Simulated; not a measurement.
System: interstitial H in Li2S (Fm-3m) (charge state +1). The step: the H atom swings about the one S atom it is bonded to, a reorientation that by itself carries no H through the crystal; the atom moves 1.88 Å along (0.00, -0.23, -0.23) of the unit cell; the moving atom starts with neighbours S at 1.37 Å and ends with S at 1.37 Å. DFT values are from the program (plane-wave PAW, 420 eV unless said) in a cell of 96 host sites, spin-restricted, static, with no finite-size correction. The charge state is imposed; whether it is stable for some Fermi level was not computed. Sites that were not tried may lie lower. For the PBE band: the saddle point's order was not checked, and it lies on a symmetry element of the cell, where a band can be held.

| Level | Forward barrier (eV) | Cost of the band or of the saddle's single point |
|---|---|---|
| PBE, the Γ point alone, band relaxed | 0.05 | roughly 8 core-minutes |
| PBE, a 2×2×2 k-point mesh shifted by half a step, same geometries | 0.05 | roughly 2.0 core-minutes |
| r2SCAN at 500 eV, the Γ point alone, same geometries | … | roughly 70 core-seconds |
| HSE06, Γ point alone, same geometries | 0.06 | about 5 core-minutes (a rough figure) |

Q: What belongs in the gaps?

A: 
- r2SCAN at 500 eV, the Γ point alone, same geometries, Forward barrier (eV): 0.07

The program is a quantum-chemistry and plane-wave code.
